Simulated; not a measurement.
A geometry from early in the relaxation of a constructed model of the (111) surface of fcc Al, a pseudomorphic layer of Sc in the other hollow (bottom of the slab: a bare face, its two planes held).

```
CELL_PARAMETERS angstrom
      2.85810     0.00000     0.00000
     -1.42905     2.47518     0.00000
      0.00000     0.00000    30.50000
ATOMIC_POSITIONS crystal
  Al 0.33333 0.66667 0.26706
  Al 0.66667 0.33333 0.34357
  Al 0.00000 0.00000 0.42008
  Al 0.33333 0.66667 0.49660
  Al 0.66667 0.33333 0.57311
  Al 0.00000 0.00000 0.64962
  Sc 0.66667 0.33333 0.73294
```

Model: 7-atom slab, 14.2 Å thick at the start with caps and adatoms, 15x15x1 mesh, Fermi-Dirac 0.1 eV, dipole correction, one frame; symmetry of the start imposed; no spin, no spin-orbit, no U.

Which of the free atoms feel forces over three tenths of the largest in PBE, and what are they? Held atoms (counted from 1): 1, 2.



| atom | Fx (eV/Å) | Fy | Fz |
|---|---|---|---|
| Sc7 | 0.00 | 0.00 | -0.36 |
| Al6 | 0.00 | 0.00 | 0.26 |
| Al5 | 0.00 | 0.00 | 0.16 |
